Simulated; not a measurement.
A calculation on cubic perovskite BaLiF₃ returned lattice constant a 3.888 Å, formation enthalpy -3.773 eV/atom.

Q: Which level of theory produced these numbers?
A) r²SCAN
B) LDA
C) PBE-D3(BJ)
D) PBE

A: B, LDA

The others give: PBE-D3(BJ) 3.997 Å, -3.576 eV/atom; PBE 4.036 Å, -3.487 eV/atom; r²SCAN 3.981 Å, -3.797 eV/atom.

Unless a cell is named, each level is at its own relaxed cell (LDA 11.75, PBE 13.14, PBE-D3(BJ) 12.77, r²SCAN 12.62 Å³/atom).

Caveats: the relaxation could not lower the start's symmetry, so the cell can be a saddle point above a distorted one (PBE-D3(BJ), PBE, r²SCAN, LDA). A second code gives formation enthalpies about 0.08 eV per F atom lower (PBE-D3(BJ) and r²SCAN at least), so small differences between levels in this column mean little. The program's density-functional and Hartree–Fock values are scalar-relativistic unless marked +SOC, with PAW data made under PBE.
